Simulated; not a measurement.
CdTe under load (space group R3m), PBE with spin-orbit coupling, rigid bands run with an electronic-structure code. Condition of this run: biaxial stress in (111) of 1.5 GPa (compression positive) (the target of the relaxation). Band gap 0.47 eV, N_c = 4.09e17 cm⁻³ and N_v = 4.72e18 cm⁻³ at 300 K, conductivity masses along a cubic axis of 0.0692 mₑ (electrons) and 0.301 mₑ (holes; under this stress they are much heavier along [111] than in the (111) plane). Take k_BT = 0.02585 eV.

Task: What thermal injection velocity √(2k_BT/πm) limits a ballistic channel along a cubic axis?

Result: 2.05e7 cm/s for electrons and 9.81e6 cm/s for holes, a ratio of √(m_h/m_e) = 2.09, for dilute carriers.

Task: What built-in voltage has an abrupt junction with N_A = 1e16 and N_D = 1e17 cm⁻³, all dopants ionised?

Result: V_bi = E_g/e − (k_BT/e) ln(N_c N_v/(N_A N_D)) = 0.47 − 0.02585 × 7.57 = 0.27 V, for the computed gap.

Task: Find the intrinsic carrier density and the intrinsic Fermi level.

Result: n_i = √(N_c N_v) exp(−E_g/2k_BT) = 1.39e18 × exp(−9.09) = 1.6e14 cm⁻³. The level lies (k_BT/2) ln(N_v/N_c) = 32 meV from mid-gap (positive towards the conduction band). Each 0.1 eV added to the gap lowers n_i by a factor of 6.9.

Rigid bands with the computed gap; masses take one relaxation time for all states. Geometry: cell and atoms relaxed with PBEsol.
